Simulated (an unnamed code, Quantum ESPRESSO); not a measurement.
An unnamed-code input for a self-consistent single point of BeMo₃ (Pm-3n, 8 atoms in the cell) (DFT, LDA (PW92), plane waves, PAW files made with PBE):

Unnamed-code input:
```yaml
crystal:
  lattice:
    - [4.806391, 0.000000, 0.000000]
    - [0.000000, 4.806391, 0.000000]
    - [0.000000, 0.000000, 4.806391]
  atoms:
    - { symbol: Be, position: [0.000000, 0.000000, 0.000000] }
    - { symbol: Be, position: [0.500000, 0.500000, 0.500000] }
    - { symbol: Mo, position: [0.250000, 0.000000, 0.500000] }
    - { symbol: Mo, position: [0.750000, 0.000000, 0.500000] }
    - { symbol: Mo, position: [0.500000, 0.750000, 0.000000] }
    - { symbol: Mo, position: [0.500000, 0.250000, 0.000000] }
    - { symbol: Mo, position: [0.000000, 0.500000, 0.750000] }
    - { symbol: Mo, position: [0.000000, 0.500000, 0.250000] }
kpoints:
  mp_grid: { grid: [7, 7, 7] }
hamiltonian:
  xc: lda
  pseudopotentials: { paw: { folder: ./paw }, kind: paw }
scf:
  occupations: { method: gaussian, width: 0.1 }
output:
  forces: true
  eigenvalues: true
  stress: true
```

Question: Give the Quantum ESPRESSO input for the same structure, mesh, smearing and functional.

Answer: This is the input that was run; spellings and numerical settings could be chosen otherwise.

```fortran
&CONTROL
  calculation = 'scf'
  prefix = 'scf'
  outdir = './tmp/'
  pseudo_dir = './'
  tprnfor = .true.
  tstress = .true.
/
&SYSTEM
  ibrav = 0
  nat = 8
  ntyp = 2
  ecutwfc = 40
  ecutrho = 320
  occupations = 'smearing'
  smearing = 'gauss'
  degauss = 0.0073499
/
&ELECTRONS
  conv_thr = 1e-10
  mixing_beta = 0.3
/
ATOMIC_SPECIES
Be     9.0122  be_lda_v1.4.uspp.F.UPF
Mo    95.9500  mo_lda_v1.uspp.F.UPF
ATOMIC_POSITIONS {angstrom}
Be    0.000000000    0.000000000    0.000000000
Be    2.403195500    2.403195500    2.403195500
Mo    1.201597750    0.000000000    2.403195500
Mo    3.604793250    0.000000000    2.403195500
Mo    2.403195500    3.604793250    0.000000000
Mo    2.403195500    1.201597750    0.000000000
Mo    0.000000000    2.403195500    3.604793250
Mo    0.000000000    2.403195500    1.201597750
K_POINTS {automatic}
7 7 7  0 0 0
CELL_PARAMETERS {angstrom}
   4.806391000     0.000000000     0.000000000
   0.000000000     4.806391000     0.000000000
   0.000000000     0.000000000     4.806391000
```

Basis, cutoffs, solver keys and any potentials are the target program's own. This input uses DFT, LDA (PZ), plane waves, GBRV 1.5 ultrasoft (LDA) pseudopotentials. LDA parametrisations can differ slightly between programs. Both were run: pressure -6.41 GPa in the unnamed code and -6.73 in Quantum ESPRESSO. The unnamed code's pressure is the one without its finite-basis correction.

On Quantum ESPRESSO: the starting cell comes from a database of computed structures (which also holds hypothetical and non-ambient phases and stackings), without a prior relaxation at this level. Its lattice was rescaled by a random factor within 2.5 % of one. Spin polarisation is off. With a pressure of about -7 GPa the cell is away from its equilibrium volume at this level.

On the unnamed code: the starting cell comes from a database of computed structures (which also holds hypothetical and non-ambient phases and stackings), without a prior relaxation at this level. Its lattice was rescaled by a random factor within 2.5 % of one. Spin polarisation is off. With a pressure of about -6 GPa the cell is away from its equilibrium volume at this level.
